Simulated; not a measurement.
We consider CdCO₃ (R-3c, No. 167), described by PBE-D3(BJ) (PAW).

Settings: plane-wave cutoff 500 eV, scalar-relativistic PAW data made under PBE.

Computed at the level's own relaxed cell.

Question: Predict the volume per atom, equilibrium lattice constant a and lattice parameter c.

Answer: 
- volume per atom: 11.73 Å³/atom
- equilibrium lattice constant a: 4.989 Å
- lattice parameter c: 16.326 Å

Static lattice: no zero-point or thermal effects.
